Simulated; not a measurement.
Start from HfS₂ in the CdI2 type structure (space group P-3m1, No. 164; a = 3.6057 Å, c = 5.7676 Å; layered, stacked along the Cartesian z axis). Axes: x lies along a and z along c of the hexagonal cell.

The values are results of PBE-D3(BJ), scalar-relativistic without spin-orbit coupling, not measurements.

Base values:

```
Item                             Result
-----------------------------  --------
Band gap                        0.85 eV
Pressure                       0.00 GPa
Shortest interatomic distance  254.1 pm
```

Now apply this change: the cell is compressed by 0.50 % along x with no lateral relaxation; the atoms relax in the strained cell.

Problem. How does this affect the band gap?

Solution. The band gap shrinks by 0.03 eV to 0.82 eV.

Problem. Predict the new pressure.

Solution. The pressure (mean of the normal stresses, compression positive) goes from zero to 0.30 GPa.

Problem. Estimate the effect on the shortest interatomic distance.

Solution. The shortest interatomic distance decreases by 0.33 pm (254.1 pm → 253.7 pm).

Spin-orbit coupling, missing from the scalar runs, can matter with Hf. No phonon test of stability was made.
